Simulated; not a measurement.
The parent structure is Ta4N5 (space group I4/m, No. 87; a = 6.8237 Å, c = 4.2566 Å; a cell from a computed database, its experimental status unchecked).

Computed with an electronic-structure code, PBEsol, PAW, cutoff 420 eV, spin-orbit coupling left out.

For the base:

- Largest site moment: 0.00 μB (imposed by running without spin)
- Density: 13.30 g/cm³
- Magnetic state: not spin-polarised

Modification: full substitution Ta → Ga, then cell and atoms are relaxed.

Question: What happens to the largest site moment?

Answer: The largest site moment goes from zero, imposed in Ta4N5 by the run without spin, to 0.51 μB, on nitrogen, in Ga4N5.

Question: What happens to the density?

Answer: The density shrinks by 7.656 g/cm³, from 13.30 g/cm³ to 5.65 g/cm³.

Question: What happens to the magnetic state?

Answer: Ga4N5 comes out ferromagnetic. Ta4N5 was run without spin, so whether it would carry moments was not tested here.

The magnetic state is the one reached from the starting moments; the real material's order can differ, and small cells can't hold many antiferromagnetic ones. No phonon test of stability was made. As relaxed here, Ga4N5 is a hypothetical phase, not in the database extracts checked. Spin-polarised in the final run: Ga4N5; the other runs are not. An odd electron count without spin: Ta4N5. Ga4N5 changed shape or symmetry markedly on relaxing and may have left the parent's structure type.
